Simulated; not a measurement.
## H2 on the (0001) surface of corundum (every outer O closed by H; a constructed slab, bottom: 3 O), one in a cell of 20 Å², started at the site 'top H #3'

Host crystal: corundum, with a band gap (PBE, scalar-relativistic without spin-orbit coupling).

Level of theory: PBE with D3(BJ) dispersion (plane waves to 420 eV, PAW).

Model: 26-atom slab, 8.3 Å thick at the start with caps and adatoms under the adsorbate (thin: gaps and levels are the slab's own), 5x5x1 mesh, Fermi-Dirac 0.01 eV, dipole correction, 11 atoms held, the rest relaxed; no symmetry held; no spin, no spin-orbit, no U. At the end no host atom lies within bonding distance. In D3-corrected PBE it is, or lies within 0.03 eV of, the lowest of the starts that converged.

```
Quantity                                                                                                                                                          Result
--------------------------------------------------------------------------------------  --------------------------------------------------------------------------------
adsorption energy against H2(g)                                                                                                                                 -0.11 eV
gap of the slab on its k-mesh                                                                                                                                    4.46 eV
highest filled level below the top vacuum level                                                                                                                  5.67 eV
change of the step from the bottom to the top vacuum level, against the clean slab                                                                               0.18 eV
energy released by relaxation                                                                                                                                    0.35 eV
height of the binding atom over the mean of the host atoms within 0.3 Å of the top one                                                                           1.422 Å
nearest host atoms of the binding atom                                                                                             H at 2.25 Å, O at 2.42 Å, H at 2.74 Å
largest move of a host atom                                                                                                                                       0.04 Å
caution                                                                                 the clean host was not checked against rearrangement in a larger or rattled cell
note                                                                                                     in the relaxation the adsorbate left its starting site by 1.5 Å
cost                                                                                                                                        very roughly 12 core-minutes
```

A negative adsorption energy means that the adsorbate is more stable on the surface than in its reference.
